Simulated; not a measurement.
# BaTiO3: response to strain

Take BaTiO3 (space group P4mm, No. 99) as the base.

```xyz
5
Lattice="3.9851 0.0000 0.0000 0.0000 3.9851 0.0000 0.0000 0.0000 4.2043" Properties=species:S:1:pos:R:3 pbc="T T T"
Ti     1.9926     1.9926     1.9250
Ba     0.0000     0.0000     3.9548
O      1.9926     1.9926     3.7365
O      1.9926     0.0000     1.7211
O      0.0000     1.9926     1.7211
```

Cartesian axes are those of the cell as printed.

Strains are applied to the cell and any free atomic positions relax; under biaxial strain the out-of-plane vector relaxes too; under stress the whole cell relaxes.

Computed with PBE, PAW, 420 eV (without spin-orbit coupling), earlier PAW set.

Candidates:
(a) uniaxial strain ε_xx = +0.43 %
(b) isotropic strain −2.12 %
(c) uniaxial stress, 3 GPa compression along z
(d) biaxial strain −0.81 %, plane normal [001], relaxed out of plane

Notes on the quantities. energy relative to the base: free energy F.

### Question
Order them by energy relative to the base, lowest first.

### Answer
(a) uniaxial strain ε_xx = +0.43 % (+0.2 meV/atom), (d) biaxial strain −0.81 %, plane normal [001], relaxed out of plane (+1.2 meV/atom), (c) uniaxial stress, 3 GPa compression along z (+4.3 meV/atom), (b) isotropic strain −2.12 % (+23 meV/atom)

Stability under load was not tested beyond the relaxation. All final runs are without spin polarisation.
